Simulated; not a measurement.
Worked example: self-consistent single point of a (001) slab of Co (cut from a parent of space group no. 194; 4 atoms in the cell) in the unnamed code.

Level of theory: LDA (PW92), default PAW files made with PBE (plane waves; the unnamed code).

The change in words: vacuum of 4 angstrom (first run: 14 Å). Reference geometry:
```xyz
4
Lattice="2.5225 0.0000 0.0000 -1.2613 2.1846 0.0000 0.0000 0.0000 20.1355" Properties=species:S:1:pos:R:3 pbc="T T T"
Co     1.2613     0.7282     7.0000
Co     0.0000     1.4564     9.0452
Co     1.2613     0.7282    11.0903
Co     0.0000     1.4564    13.1355
```
Moments meant for the start (each program seeds them in its own way; μB, in the order of the atoms Co Co Co Co): 3.0 3.0 3.0 3.0.

Reference input (self-consistent single point, DFT, LDA (PW92), plane waves, default PAW files made with PBE): basis.ecutwfc = 420 eV; kpoints.mp_grid.grid = 14 14 1; hamiltonian.xc = lda; hamiltonian.pseudopotentials = {kind: paw} (the program's default PAW files); magnetization.spin_polarized = true; scf.occupations.method = fermi_dirac; scf.occupations.width = 0.1 eV. This run's input differs from it in these lines:

Unnamed-code input:
```diff
@@ -4,8 +4,8 @@
     - [-1.261275, 2.184592, 0.000000]
-    - [0.000000, 0.000000, 20.135488]
+    - [0.000000, 0.000000, 10.135485]
   atoms:
-    - { symbol: Co, position: [0.666667, 0.333333, 0.347645], spin: 3.0 }
-    - { symbol: Co, position: [0.333333, 0.666667, 0.449217], spin: 3.0 }
-    - { symbol: Co, position: [0.666667, 0.333333, 0.550783], spin: 3.0 }
-    - { symbol: Co, position: [0.333333, 0.666667, 0.652355], spin: 3.0 }
+    - { symbol: Co, position: [0.666667, 0.333333, 0.197327], spin: 3.0 }
+    - { symbol: Co, position: [0.333333, 0.666667, 0.399113], spin: 3.0 }
+    - { symbol: Co, position: [0.666667, 0.333333, 0.600887], spin: 3.0 }
+    - { symbol: Co, position: [0.333333, 0.666667, 0.802673], spin: 3.0 }
 basis:
```

The program printed (abridged):

```
SCF iter   1: F=—  HF=-20248.481245 eV  |F-HF|=—  |Δ(HF+E_count)|=         —  Δρ=1.54e-1 (↑1.54e-1 ↓6.75e-2)  dr2=6.45e0  dr2_m=5.73e0  M=7.475 μB ∫|m|=7.695 μB  β_m=0.30  ethr=3.10e-3  ⟨swp⟩=7.1  Hψ=8706  notcnv=0  defer=27
Mixer restart at iter 1: flushing history
all-band conjugate gradients solve this SCF's bands
preconditioner: auto → none
   [... lines left out ...]
SCF iter  16: F=—  HF=-20248.961843 eV  |F-HF|=—  |Δ(HF+E_count)|=   5.68e-9  Δρ=1.11e-5 (↑2.82e-6 ↓1.11e-5)  dr2=1.88e-7  dr2_m=9.52e-9  M=6.716 μB ∫|m|=7.204 μB  β_m=0.49  ethr=1.11e-11  ⟨swp⟩=2.1  Hψ=2927  notcnv=0  defer=176
SCF iter  17: F=-20248.961843 eV  HF=-20248.961843 eV  |F-HF|=6.88e-8  |Δ(HF+E_count)|=   2.28e-9  Δρ=6.51e-6 (↑1.47e-6 ↓6.51e-6)  dr2=7.21e-8  dr2_m=3.58e-9  M=6.716 μB ∫|m|=7.204 μB  ethr=1.11e-11  ⟨swp⟩=9.2  Hψ=8707  notcnv=0
SCF 1 converged in 17 iterations: F = -20248.961843 eV  dr2 = 7.21e-8
Magnetization: 6.7158 μB (37.3579 up, 30.6421 down)
Absolute magnetization: 7.2056 μB (∫|ρ↑−ρ↓|, with the PAW one-centre terms)
Spin contamination: 0.1045 ħ² per cell (⟨S²⟩ above its minimum at these occupations)
Per-site moments (μB) at R_I (Å): [(1.7677255397708436, 1.0356892287198414), (1.6891686635564096, 1.0356483614666057), (1.6891686635564094, 1.0356483614666057), (1.7677255397708442, 1.0356892287198416)]
Free energy (F): -20248.961843 eV
Internal energy: -20248.822636 eV  (E = F + TS)
E sigma→0 (E₀):  -20248.892239 eV
Entropy (-TS):   -0.139207 eV (-34.802 meV/atom)
Fermi energy:    13.223143 eV
--- Forces (eV/Å), atoms counted from 1 ---
  atom   1  Co     0.00000000     0.00000000     0.86751264
  atom   2  Co    -0.00000000     0.00000000    -0.42788264
   [... lines left out ...]
  atom   4  Co    -0.00000000     0.00000000    -0.86751264
--- Stress (GPa, compression-positive) ---
      -23.200094       0.000000      -0.000000
        0.000000     -23.200094      -0.000000
       -0.000000      -0.000000     -21.374745
  P = ⅓ Tr σ = -22.5916 GPa (-225.916 kbar)
  The stress holds the Pulay correction. Without it, at fixed plane waves, as pw.x and ABINIT print it: P = -22.8203 GPa
```

The run converged in 17 iterations. A vacuum of 4 Å is too thin for an isolated slab: the periodic images interact across it. The force on the outer atoms is 0.87 eV/Å here, against 1.15 eV/Å with 14 Å of vacuum, and the free energy is -20248.962 eV against -20248.761 eV. 

The starting cell has typed, rounded lattice constants, without a prior relaxation at this level. The slab is cut from that crystal, and its faces are unrelaxed. Its lattice was rescaled by up to half a per cent. The magnetic order is the one reached from the typed start; others were not searched systematically.

These are the values that this program gave, and no reference: magnetic slabs can end in a higher state.
